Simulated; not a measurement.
Structure of amorphous Si30N42 on hcp Ru (0001) (periodic cell): The frame is taken from a snapshot of dynamics held at 300 K (mean kinetic temperature of the stretch 316 K), run with the CHGNet potential and a short-range wall. N atoms were pushed apart under 1.9 Å during the dynamics, to hinder bonds among them. The film was packed at a set density and make-up, and crystal atoms are held in the hot stages. The stretch lasted under a few ps.

```yaml
crystal:
  lattice:
    - [8.16420, 0.00000, 0.00000]
    - [0.00000, 9.42721, 0.00000]
    - [0.00000, 0.00000, 19.56420]
  atoms:
    - { symbol: Ru, position: [0.17411, 0.08061, 0.01778] }
    - { symbol: Ru, position: [0.01750, 0.34260, 0.01720] }
    - { symbol: Ru, position: [0.15142, 0.60213, 0.98653] }
    - { symbol: Ru, position: [0.97306, 0.85960, 0.02114] }
    - { symbol: Ru, position: [0.49115, 0.10514, 0.99868] }
    - { symbol: Ru, position: [0.32251, 0.33986, 0.98325] }
    - { symbol: Ru, position: [0.47091, 0.59534, 0.01041] }
    - { symbol: Ru, position: [0.33027, 0.86059, 0.00405] }
    - { symbol: Ru, position: [0.83540, 0.11249, 0.02462] }
    - { symbol: Ru, position: [0.66783, 0.36636, 0.01058] }
    - { symbol: Ru, position: [0.85103, 0.59037, 0.00364] }
    - { symbol: Ru, position: [0.64575, 0.83639, 0.02302] }
    - { symbol: Ru, position: [0.00898, 0.17408, 0.13475] }
    - { symbol: Ru, position: [0.17812, 0.45609, 0.11443] }
    - { symbol: Ru, position: [0.98429, 0.67781, 0.12158] }
    - { symbol: Ru, position: [0.16142, 0.91806, 0.13534] }
    - { symbol: Ru, position: [0.33262, 0.15709, 0.12489] }
    - { symbol: Ru, position: [0.48221, 0.40034, 0.11360] }
    - { symbol: Ru, position: [0.32861, 0.67821, 0.12009] }
    - { symbol: Ru, position: [0.48012, 0.92289, 0.12678] }
    - { symbol: Ru, position: [0.65602, 0.17975, 0.12704] }
    - { symbol: Ru, position: [0.83433, 0.42853, 0.12340] }
    - { symbol: Ru, position: [0.67064, 0.65117, 0.12253] }
    - { symbol: Ru, position: [0.82156, 0.93148, 0.14172] }
    - { symbol: Ru, position: [0.15002, 0.07414, 0.24871] }
    - { symbol: Ru, position: [0.98306, 0.33776, 0.23514] }
    - { symbol: Ru, position: [0.15315, 0.57576, 0.23970] }
    - { symbol: Ru, position: [0.00062, 0.82990, 0.23616] }
    - { symbol: Ru, position: [0.49493, 0.09713, 0.24523] }
    - { symbol: Ru, position: [0.30561, 0.31912, 0.23120] }
    - { symbol: Ru, position: [0.48840, 0.57073, 0.22290] }
    - { symbol: Ru, position: [0.32399, 0.82483, 0.24378] }
    - { symbol: Ru, position: [0.81773, 0.10229, 0.24740] }
    - { symbol: Ru, position: [0.66130, 0.33538, 0.22770] }
    - { symbol: Ru, position: [0.83007, 0.57306, 0.24271] }
    - { symbol: Ru, position: [0.63849, 0.81658, 0.23743] }
    - { symbol: Ru, position: [0.98954, 0.16125, 0.36441] }
    - { symbol: Ru, position: [0.13510, 0.40041, 0.34238] }
    - { symbol: Ru, position: [0.98614, 0.67779, 0.35267] }
    - { symbol: Ru, position: [0.15134, 0.91818, 0.35707] }
    - { symbol: Ru, position: [0.31353, 0.15673, 0.35697] }
    - { symbol: Ru, position: [0.48142, 0.41099, 0.33790] }
    - { symbol: Ru, position: [0.32809, 0.67187, 0.34902] }
    - { symbol: Ru, position: [0.48800, 0.92047, 0.35568] }
    - { symbol: Ru, position: [0.65443, 0.15095, 0.36450] }
    - { symbol: Ru, position: [0.80712, 0.41031, 0.34808] }
    - { symbol: Ru, position: [0.64297, 0.65818, 0.35178] }
    - { symbol: Ru, position: [0.80567, 0.91119, 0.35014] }
    - { symbol: Si, position: [0.82098, 0.16430, 0.64716] }
    - { symbol: Si, position: [0.22831, 0.17239, 0.63178] }
    - { symbol: Si, position: [0.82906, 0.58367, 0.50214] }
    - { symbol: Si, position: [0.06017, 0.59803, 0.80074] }
    - { symbol: Si, position: [0.58792, 0.38540, 0.45158] }
    - { symbol: Si, position: [0.87785, 0.08601, 0.50955] }
    - { symbol: Si, position: [0.01023, 0.35648, 0.56291] }
    - { symbol: Si, position: [0.29871, 0.71441, 0.68269] }
    - { symbol: Si, position: [0.71887, 0.75185, 0.84094] }
    - { symbol: Si, position: [0.02672, 0.16433, 0.88002] }
    - { symbol: Si, position: [0.93641, 0.61001, 0.65763] }
    - { symbol: Si, position: [0.49285, 0.27153, 0.72438] }
    - { symbol: Si, position: [0.52810, 0.00866, 0.81768] }
    - { symbol: Si, position: [0.22084, 0.15258, 0.47129] }
    - { symbol: Si, position: [0.74870, 0.99889, 0.92484] }
    - { symbol: Si, position: [0.03016, 0.82577, 0.90661] }
    - { symbol: Si, position: [0.34953, 0.96479, 0.71863] }
    - { symbol: Si, position: [0.35322, 0.72987, 0.83205] }
    - { symbol: Si, position: [0.50356, 0.76602, 0.44882] }
    - { symbol: Si, position: [0.20028, 0.57226, 0.47625] }
    - { symbol: Si, position: [0.02617, 0.91722, 0.63921] }
    - { symbol: Si, position: [0.55768, 0.46359, 0.84716] }
    - { symbol: Si, position: [0.87371, 0.35831, 0.76565] }
    - { symbol: Si, position: [0.36271, 0.43902, 0.59253] }
    - { symbol: Si, position: [0.53206, 0.21092, 0.53742] }
    - { symbol: Si, position: [0.60233, 0.65607, 0.60080] }
    - { symbol: Si, position: [0.67658, 0.85988, 0.69619] }
    - { symbol: Si, position: [0.91068, 0.43461, 0.90698] }
    - { symbol: Si, position: [0.21535, 0.33896, 0.83786] }
    - { symbol: Si, position: [0.11658, 0.82154, 0.49299] }
    - { symbol: N, position: [0.29556, 0.48508, 0.40395] }
    - { symbol: N, position: [0.24957, 0.64420, 0.76631] }
    - { symbol: N, position: [0.74261, 0.69890, 0.66529] }
    - { symbol: N, position: [0.34569, 0.91441, 0.80612] }
    - { symbol: N, position: [0.78527, 0.45211, 0.44698] }
    - { symbol: N, position: [0.47855, 0.09780, 0.74128] }
    - { symbol: N, position: [0.95858, 0.51288, 0.73269] }
    - { symbol: N, position: [0.75541, 0.40170, 0.83490] }
    - { symbol: N, position: [0.35357, 0.31403, 0.65855] }
    - { symbol: N, position: [0.68692, 0.82167, 0.92098] }
    - { symbol: N, position: [0.65195, 0.69359, 0.51908] }
    - { symbol: N, position: [0.09064, 0.73792, 0.65410] }
    - { symbol: N, position: [0.24389, 0.74811, 0.91430] }
    - { symbol: N, position: [0.42211, 0.35939, 0.80072] }
    - { symbol: N, position: [0.56887, 0.08993, 0.89338] }
    - { symbol: N, position: [0.53008, 0.39274, 0.54205] }
    - { symbol: N, position: [0.51235, 0.44230, 0.94075] }
    - { symbol: N, position: [0.92994, 0.72310, 0.83508] }
    - { symbol: N, position: [0.01838, 0.22471, 0.49735] }
    - { symbol: N, position: [0.72996, 0.14657, 0.56316] }
    - { symbol: N, position: [0.30142, 0.73030, 0.49936] }
    - { symbol: N, position: [0.99455, 0.93091, 0.54672] }
    - { symbol: N, position: [0.04651, 0.25336, 0.79912] }
    - { symbol: N, position: [0.82597, 0.97884, 0.66393] }
    - { symbol: N, position: [0.18876, 0.44928, 0.54325] }
    - { symbol: N, position: [0.54816, 0.64902, 0.82753] }
    - { symbol: N, position: [0.19825, 0.96725, 0.44871] }
    - { symbol: N, position: [0.94953, 0.00195, 0.88190] }
    - { symbol: N, position: [0.41762, 0.59308, 0.63165] }
    - { symbol: N, position: [0.11375, 0.48047, 0.86618] }
    - { symbol: N, position: [0.32508, 0.14214, 0.55402] }
    - { symbol: N, position: [0.01186, 0.65819, 0.47374] }
    - { symbol: N, position: [0.18162, 0.01716, 0.67510] }
    - { symbol: N, position: [0.71661, 0.27826, 0.70609] }
    - { symbol: N, position: [0.02146, 0.24451, 0.63655] }
    - { symbol: N, position: [0.88048, 0.50222, 0.58429] }
    - { symbol: N, position: [0.68396, 0.89206, 0.78203] }
    - { symbol: N, position: [0.83787, 0.04737, 0.42580] }
    - { symbol: N, position: [0.23017, 0.21458, 0.90242] }
    - { symbol: N, position: [0.56360, 0.20489, 0.45022] }
    - { symbol: N, position: [0.46327, 0.84619, 0.67098] }
    - { symbol: N, position: [0.90359, 0.25357, 0.94011] }
```

Computed with PBE, scalar-relativistic without spin-orbit coupling (plane waves to 420 eV, PAW). Sampling: a 2×2×1 Γ-centred mesh; Fermi-Dirac width 0.1 eV; no spin polarisation.

**Question.** What static pressure (without the ions' kinetic part) does the frame have on this sampling and cutoff?

**Answer.** -26.7 kbar

**Question.** Give the DFT forces beside those of the CHGNet potential, and the mean absolute difference of the components.

**Answer.** 
| atom | Fx | Fy | Fz | Fx CHGNet | Fy CHGNet | Fz CHGNet |
|---|---|---|---|---|---|---|
| Ru1 | -0.52 | 1.06 | 0.74 | -0.20 | 0.40 | 0.01 |
| Ru2 | -0.24 | 0.47 | 2.92 | -0.01 | 0.02 | 0.48 |
| Ru3 | 0.54 | 0.54 | 0.36 | 0.59 | 0.51 | 0.19 |
| Ru4 | 0.94 | -0.79 | 1.45 | 0.35 | -0.27 | 0.21 |
| Ru5 | 0.72 | -1.01 | 0.70 | 0.46 | 0.09 | -0.02 |
| Ru6 | 0.33 | -0.88 | 1.71 | 0.06 | -0.64 | 0.29 |
| Ru7 | 1.91 | 0.06 | 0.41 | 0.30 | -0.28 | 0.36 |
| Ru8 | -0.73 | -1.42 | 0.23 | -0.56 | -0.56 | -0.09 |
| Ru9 | 0.02 | 0.32 | 0.24 | -0.45 | -0.15 | 0.05 |
| Ru10 | -0.31 | -1.53 | 0.05 | -0.27 | -0.46 | 0.07 |
| Ru11 | -1.35 | 0.60 | 0.41 | -0.58 | 0.00 | -0.16 |
| Ru12 | 0.91 | -0.68 | 0.70 | 0.32 | -0.13 | -0.06 |
| Ru13 | -0.24 | -0.70 | -0.54 | -0.08 | -0.14 | -0.29 |
| Ru14 | -0.86 | -2.26 | 0.66 | -0.28 | -0.96 | 0.33 |
| Ru15 | 1.11 | 0.12 | 0.47 | 0.30 | -0.17 | 0.15 |
| Ru16 | -0.14 | 0.32 | -1.53 | 0.01 | 0.03 | -0.76 |
| Ru17 | -0.32 | 0.29 | -0.24 | -0.18 | 0.40 | -0.23 |
| Ru18 | 0.21 | 1.77 | 0.84 | 0.01 | 0.72 | -0.03 |
| Ru19 | -0.55 | 0.73 | 0.41 | 0.07 | 0.48 | -0.04 |
| Ru20 | 1.11 | 0.65 | 0.26 | 0.51 | 0.21 | 0.13 |
| Ru21 | 0.17 | -1.51 | -0.95 | 0.17 | -1.07 | -0.54 |
| Ru22 | 0.70 | -0.56 | -0.72 | 0.27 | -0.34 | -0.33 |
| Ru23 | -1.43 | 1.70 | 0.19 | -0.44 | 0.55 | -0.04 |
| Ru24 | -0.71 | -0.43 | -1.42 | -0.39 | 0.01 | -0.31 |
| Ru25 | 0.44 | 0.40 | -0.18 | 0.18 | 0.42 | -0.19 |
| Ru26 | -0.62 | -0.52 | -0.31 | 0.29 | -0.51 | -0.34 |
| Ru27 | 0.16 | 0.91 | -0.03 | 0.05 | 0.51 | -0.28 |
| Ru28 | -1.72 | -0.58 | 1.70 | -0.93 | -0.20 | 0.78 |
| Ru29 | -0.13 | -1.14 | -0.64 | -0.04 | -0.58 | -0.35 |
| Ru30 | 0.37 | 1.06 | -0.01 | 0.36 | 0.23 | -0.20 |
| Ru31 | -0.29 | 0.80 | 1.32 | -0.17 | 0.25 | 0.45 |
| Ru32 | -0.31 | 1.23 | -1.06 | 0.30 | 0.51 | -0.40 |
| Ru33 | 0.54 | -1.00 | -0.85 | 0.10 | -0.86 | -0.18 |
| Ru34 | -0.24 | 0.54 | 0.98 | -0.67 | 0.42 | 0.51 |
| Ru35 | -0.77 | 1.45 | -0.29 | -0.06 | 1.10 | -0.12 |
| Ru36 | 1.08 | 0.68 | 0.54 | 0.26 | 0.31 | -0.01 |
| Ru37 | -0.72 | 0.62 | -0.73 | -0.36 | 0.00 | -0.34 |
| Ru38 | 1.18 | 0.19 | 0.39 | 0.52 | 0.55 | 0.46 |
| Ru39 | -0.30 | -1.00 | -0.74 | 0.06 | -0.49 | 0.04 |
| Ru40 | 0.23 | -1.13 | -1.72 | -0.27 | -0.63 | -0.53 |
| Ru41 | 0.84 | 1.52 | -1.27 | 0.37 | 0.77 | -0.10 |
| Ru42 | -0.77 | 0.56 | 0.46 | -0.39 | 0.10 | 0.40 |
| Ru43 | -0.34 | -1.18 | -0.33 | -0.40 | -0.95 | 0.20 |
| Ru44 | -0.35 | -1.11 | -1.36 | 0.14 | -0.03 | -0.32 |
| Ru45 | 0.50 | -0.18 | -1.15 | -0.01 | 0.42 | -0.51 |
| Ru46 | 1.09 | 0.60 | -1.71 | 0.29 | -0.03 | 0.21 |
| Ru47 | 0.95 | 0.02 | -1.23 | 0.15 | -0.09 | -0.34 |
| Ru48 | 1.33 | -0.66 | -0.99 | 0.52 | -0.47 | -0.33 |
| Si49 | -0.78 | -0.05 | 0.67 | -0.41 | -0.09 | 0.31 |
| Si50 | -1.51 | 0.92 | -0.07 | -1.10 | 0.90 | -0.13 |
| Si51 | -0.46 | 0.65 | 0.58 | -0.15 | 0.31 | 0.14 |
| Si52 | -0.49 | 0.45 | -1.22 | -0.35 | 0.09 | -0.52 |
| Si53 | 0.01 | 1.46 | -0.60 | -0.03 | 0.92 | -0.62 |
| Si54 | 1.72 | -1.49 | 0.10 | 1.20 | -0.90 | -0.47 |
| Si55 | 0.29 | -0.17 | 0.03 | 0.45 | -0.22 | 0.25 |
| Si56 | 0.96 | -3.04 | -0.62 | 0.51 | -1.79 | -0.41 |
| Si57 | 0.21 | 1.55 | -0.32 | 0.42 | 0.91 | -0.04 |
| Si58 | 1.37 | 0.05 | -0.33 | 0.65 | 0.52 | 0.21 |
| Si59 | -1.91 | -0.80 | 0.29 | -1.39 | -0.40 | 0.11 |
| Si60 | 0.90 | 0.99 | 0.81 | 0.87 | 0.47 | 0.28 |
| Si61 | 0.35 | -0.09 | -0.09 | 0.10 | 0.22 | -0.37 |
| Si62 | -1.07 | -1.18 | 0.95 | -0.75 | -0.64 | 0.13 |
| Si63 | -0.51 | 0.48 | -0.59 | -0.40 | 0.26 | -0.22 |
| Si64 | 0.06 | -0.27 | -1.01 | 0.34 | -0.10 | 0.16 |
| Si65 | 0.61 | 1.17 | 1.98 | 0.83 | 0.54 | 1.31 |
| Si66 | 0.31 | 2.01 | 0.45 | -0.13 | 1.19 | 0.28 |
| Si67 | -0.56 | -0.76 | 1.93 | -0.31 | -0.63 | 0.75 |
| Si68 | 1.70 | -1.06 | -0.40 | 0.88 | -0.68 | -0.06 |
| Si69 | -1.98 | -0.63 | -1.87 | -1.42 | -0.29 | -1.21 |
| Si70 | 0.18 | -0.04 | 0.93 | 0.24 | -0.25 | 0.62 |
| Si71 | -0.80 | -1.50 | -1.40 | -0.74 | -0.94 | -0.73 |
| Si72 | 0.66 | -0.31 | 0.04 | 0.29 | -0.36 | 0.02 |
| Si73 | 0.20 | -2.36 | 0.00 | 0.23 | -1.28 | 0.19 |
| Si74 | -0.43 | 0.05 | 1.35 | -0.17 | 0.00 | 0.82 |
| Si75 | 0.88 | 0.81 | 0.89 | 0.70 | 0.57 | 0.40 |
| Si76 | -1.51 | 0.44 | 0.04 | -0.66 | 0.69 | 0.42 |
| Si77 | 2.91 | -2.21 | -1.25 | 1.83 | -0.95 | -0.58 |
| Si78 | 0.21 | 1.85 | 0.02 | -0.28 | 1.34 | 0.24 |
| N79 | -0.50 | 1.02 | 1.34 | -0.40 | 0.53 | 0.13 |
| N80 | 0.13 | 1.16 | -0.28 | 0.30 | 0.86 | -0.34 |
| N81 | 0.24 | -0.69 | -1.20 | 0.05 | -0.62 | -0.91 |
| N82 | -0.34 | -2.29 | 0.22 | -0.34 | -1.81 | 0.16 |
| N83 | -0.55 | -0.19 | 1.17 | -0.13 | -0.05 | 0.20 |
| N84 | -0.23 | 0.68 | -0.69 | -0.17 | 0.65 | -0.25 |
| N85 | 0.51 | 0.12 | -0.46 | 0.21 | -0.15 | -0.18 |
| N86 | 1.18 | 1.07 | 1.37 | 0.38 | 0.62 | 0.80 |
| N87 | 0.23 | -1.15 | 0.66 | 0.25 | -0.65 | 0.81 |
| N88 | 0.43 | 0.35 | -0.21 | 0.27 | 0.19 | 0.06 |
| N89 | 0.08 | 0.08 | -0.47 | 0.38 | 0.11 | -0.17 |
| N90 | 0.49 | 1.13 | -0.32 | 0.31 | 0.62 | -0.29 |
| N91 | -0.23 | 0.64 | -1.44 | 0.09 | 0.28 | -0.44 |
| N92 | -0.56 | 0.52 | -0.19 | -0.57 | 0.40 | -0.40 |
| N93 | 1.52 | -0.74 | 0.14 | 0.60 | -0.34 | 0.43 |
| N94 | -0.47 | 0.73 | -0.31 | -0.30 | 0.25 | 0.04 |
| N95 | -0.19 | 0.32 | -1.83 | 0.07 | 0.29 | -0.87 |
| N96 | 0.93 | -0.25 | 1.03 | 0.38 | -0.12 | 0.44 |
| N97 | 0.32 | -0.22 | 0.03 | -0.18 | 0.18 | 0.09 |
| N98 | -1.35 | 0.94 | 1.64 | -0.94 | 0.57 | 1.24 |
| N99 | 1.26 | -1.06 | -0.22 | 0.53 | -0.48 | -0.15 |
| N100 | -0.02 | 0.12 | 1.18 | 0.12 | -0.14 | 1.05 |
| N101 | -1.73 | -0.04 | -0.59 | -1.22 | -0.27 | -0.72 |
| N102 | 1.16 | 0.33 | 0.48 | 0.97 | 0.35 | 0.29 |
| N103 | 0.40 | -0.03 | 0.69 | 0.42 | 0.16 | 0.37 |
| N104 | -0.54 | -2.09 | 0.53 | -0.27 | -1.22 | 0.23 |
| N105 | -0.41 | 0.76 | 0.56 | -0.11 | 0.37 | 0.11 |
| N106 | -0.29 | -2.09 | -0.01 | -0.20 | -1.58 | -0.16 |
| N107 | -0.19 | 0.63 | 0.15 | -0.27 | 0.69 | 0.13 |
| N108 | -2.05 | 2.44 | 0.47 | -0.90 | 1.52 | 0.03 |
| N109 | 1.19 | 0.46 | -1.34 | 1.04 | -0.11 | -0.68 |
| N110 | -0.59 | 1.05 | -0.68 | -0.34 | 0.61 | -0.49 |
| N111 | 0.18 | -0.03 | -0.14 | 0.01 | -0.12 | -0.17 |
| N112 | 0.93 | 0.44 | 0.27 | 0.70 | 0.19 | 0.03 |
| N113 | -0.11 | -0.12 | -1.37 | -0.39 | -0.09 | -0.83 |
| N114 | -0.04 | 0.60 | -0.49 | 0.14 | 0.57 | -0.12 |
| N115 | -0.63 | -0.07 | 1.75 | -0.31 | -0.36 | 1.11 |
| N116 | -1.06 | -0.10 | -1.45 | -0.13 | 0.01 | -0.44 |
| N117 | -0.72 | -0.24 | 0.11 | -0.22 | 0.05 | 0.52 |
| N118 | -1.38 | 0.09 | 1.88 | -0.58 | 0.14 | 0.79 |
| N119 | -1.27 | -0.40 | 0.08 | -0.92 | -0.32 | 0.11 |
| N120 | -0.67 | 0.28 | -1.51 | 0.21 | -0.20 | -0.70 |
(forces in eV/Å)
Mean absolute difference 0.429 eV/Å against an r.m.s. DFT component of 0.95 eV/Å.
